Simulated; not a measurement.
**What one layer a cell, next layer not shifted, start P-3m1 does to Sb2Te3**

The reference is Sb2Te3 in the Bi2Te3 type structure (space group R-3m, No. 166; a = 4.276 Å, c = 29.826 Å (hexagonal axes)).

Perturbation: the layers are restacked (one layer a cell, next layer not shifted, start P-3m1; a/√3 is a third of the long diagonal of a hexagonal layer's cell, and shifts in brackets are in units of the in-plane vectors) and relaxed.

Method: PBE-D3(BJ) (PAW; 420 eV plane waves; scalar-relativistic without spin-orbit coupling), earlier PAW set. Γ-centred 9×9×4 mesh, Fermi–Dirac width 0.05 eV, for the changed cell.

- Shortest interatomic distance = 2.997 Å (base 3.005 Å)
- Energy relative to the base (σ→0) = +0.01 eV/atom (to 0.01 eV only: unlike meshes or grids)
- Band gap = 0.09 eV (uncertain: the edges found look like a band crossing or inverted bands; the base alone) (base 0.09 eV)
- Gap between layers = 2.94 Å

Final structure:

```
CELL_PARAMETERS angstrom
      4.24145     0.00000     0.00000
     -2.12073     3.67320     0.00000
      0.00000     0.00000    10.34627
ATOMIC_POSITIONS crystal
  Te 0.66667 0.33333 0.14222
  Sb 0.33333 0.66667 0.30922
  Te 0.00000 0.00000 0.50000
  Sb 0.66667 0.33333 0.69078
  Te 0.33333 0.66667 0.85778
```

Cost of the whole job for the changed cell (relaxation, final SCF and bands): roughly 100 core-seconds.

With Sb and Te present, leaving out spin-orbit coupling can change the band edges. Whether these cells are dynamically stable was not tested. A zero or small gap of Sb2Te3 can be the functional's error rather than a property of the material.
